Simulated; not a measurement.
**One base run on Ga2O3 (P1, 10 atoms in the cell) and variants with one or two settings moved**

```
Ga2O3
1.0
    2.49870     1.44263     4.48355
   -2.49870     1.44263     4.48355
    0.00000    -2.88525     4.48355
Ga O
4 6
Direct
  0.84483   0.86441   0.84811
  0.14862   0.14716   0.12982
  0.64264   0.64126   0.64501
  0.34788   0.35477   0.35299
  0.76206   0.44229   0.05019
  0.25494   0.56175   0.94770
  0.05504   0.74145   0.46889
  0.96110   0.24970   0.53736
  0.44101   0.06655   0.74899
  0.54188   0.93066   0.27094
```

Base run A: HSE06, PAW files made with PBE, self-consistent single point.

Its settings: basis.ecutwfc = 420 eV; kpoints.mp_grid.grid = 3 3 3; hamiltonian.xc = hse06; hamiltonian.pseudopotentials = {kind: paw} (the program's default PAW files); scf.occupations.method = fermi_dirac; scf.occupations.width = 0.05 eV.

The starting cell comes from a database of computed structures (which also holds hypothetical and non-ambient phases and stackings), without a prior relaxation at this level. Its atoms were displaced at random from the sites of space group no. 167. In the base run, forces exceed 1 eV/Å. The program's pressure includes its estimate of the finite-basis (Pulay) stress.

ΔF is the free energy per atom less that of run A. A dash stands where there is no value to compare (another energy zero or no entropy term, no result, no spin, no clean gap, or a mesh too coarse for one). Total energies depend on the potentials, the functional and any Hubbard or dispersion term, so they are compared only between runs that share all of them.

Run A gave: pressure (GPa) -0.15; largest force (eV/Å) 1.799; gap on the mesh (eV) 4.561; k-points 14.

Runs:
- B: hamiltonian.xc: hse06 → pbe0 [PBE0]
- C: kpoints.mp_grid.grid: 3 3 3 → 2 2 2; kpoints.mp_grid.shift: default → 0.5 0.5 0.5
- D: scf.convergence.dr2_threshold: default (1e-07 eV) → 1e-10 eV
- E: scf.mixing.algorithm: default (the program chose MSR1) → msr1; scf.mixing.ndim: default → 1
- F: scf.exx.singularity: default → none
- G: scf.mixing.algorithm: default (the program chose MSR1) → broyden; scf.mixing.beta: default → 0.02

Q: What does run C change against A?

A: The free energy rises by 2.8 meV/atom, the pressure hardly changes (-0.15 to -0.09 GPa), the largest force moves little (1.799 to 1.804 eV/Å) and the gap on the mesh goes from 4.561 to 6.042 eV. That rise is an artefact of sampling, not a change of the crystal's gap: the shifted mesh leaves out Γ, where run A has its lowest conduction level.

Q: What does run B change against A?

A: The pressure goes from -0.15 to -0.25 GPa, the largest force moves little (1.799 to 1.802 eV/Å) and the gap on the mesh goes from 4.561 to 5.286 eV.

```json
[
 {"run": "A", "ΔF (meV/atom)": "0.00", "pressure (GPa)": "-0.15", "largest force (eV/Å)": "1.799", "gap on the mesh (eV)": "4.561", "k-points": "14"},
 {"run": "B", "ΔF (meV/atom)": "–", "pressure (GPa)": "-0.25", "largest force (eV/Å)": "1.802", "gap on the mesh (eV)": "5.286", "k-points": "14"},
 {"run": "C", "ΔF (meV/atom)": "2.8", "pressure (GPa)": "-0.09", "largest force (eV/Å)": "1.804", "gap on the mesh (eV)": "6.042", "k-points": "4"},
 {"run": "D", "ΔF (meV/atom)": "0.00", "pressure (GPa)": "-0.15", "largest force (eV/Å)": "1.799", "gap on the mesh (eV)": "4.561", "k-points": "14"},
 {"run": "E", "ΔF (meV/atom)": "0.00", "pressure (GPa)": "-0.15", "largest force (eV/Å)": "1.799", "gap on the mesh (eV)": "4.561", "k-points": "14"},
 {"run": "F", "ΔF (meV/atom)": "–", "pressure (GPa)": "-0.16", "largest force (eV/Å)": "1.799", "gap on the mesh (eV)": "4.561", "k-points": "14"},
 {"run": "G", "ΔF (meV/atom)": "0.00", "pressure (GPa)": "-0.15", "largest force (eV/Å)": "1.799", "gap on the mesh (eV)": "4.561", "k-points": "14"}
]
```

Left out of this page: 1 run of the series held back from this collection.

Keys are those of the program.
